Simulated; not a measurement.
# What pressure 10 GPa does to PtS2

Base system: PtS2 in the CdI2 type structure (space group P-3m1, No. 164; a = 3.584 Å, c = 4.657 Å; layered, stacked along the Cartesian z axis).

One thing is altered: a hydrostatic pressure of 10 GPa.

Calculations: PBE-D3(BJ) (PAW, no spin-orbit coupling). k-mesh 15×15×10 (Γ-centred); smearing 0.05 eV (Fermi–Dirac).

* **Volume per atom**: 15.27 Å³ (base 17.26 Å³)
* **Density**: 9.40 g/cm³ (base 8.31 g/cm³)
* **Lattice parameter a**: 3.537 Å (base 3.584 Å)
* **c/a ratio**: 1.195 (base 1.299)
* **Shortest interatomic distance**: 2.365 Å (base 2.395 Å)
* **Enthalpy H = E + PV relative to the base's energy**: +1.00 eV/atom
* **Band gap**: zero (base zero)

Cost of the whole job for the changed cell (relaxation, final SCF and bands): very roughly 60 core-seconds.

Spin-orbit coupling, missing from the scalar runs, can matter with Pt. Load acts through the strain it causes; cell and atoms are relaxed under it. Stability against distortions was not tested. Competing high-pressure phases were not computed. The final runs are not spin-polarised. The zero or small gap of PtS2 can change with the level of theory.
